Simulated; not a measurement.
Pt (fcc), cell Pt32, started from the crystal, held near 7 GPa [in the run: it stayed crystalline; mean temperature 272 K (target 300 K)]; MD at a mean temperature of 272 K and a mean pressure of 6.7 GPa, 5.4 ps sampled (in preparation the cell's shape was held), k-points: 2x2x2 mesh shifted by half a step, no spin polarisation or spin-orbit coupling.

Prepared at the same level. On the run's last frame a denser k-mesh moved the forces by 0.031 eV/Å rms, the static pressure by 0.38 GPa and the free energy by -3 meV/atom, which is about how far such values are converged. Warnings of the run: stress scf threshold loose, symmetry auto disabled.

**Question.** Give the coordination of Pt (bonds up to Pt-Pt 3.34 Å); Pt-Pt-Pt angle; first peak of g(r) at the level PBE.

**Answer.** 
coordination of Pt (bonds up to Pt-Pt 3.34 Å): 12.00 (12-fold 100 %)
Pt-Pt-Pt angle: mean 98°, spread 36°, most frequent near 62°
first peak of g(r): 2.79 Å, height 11.0
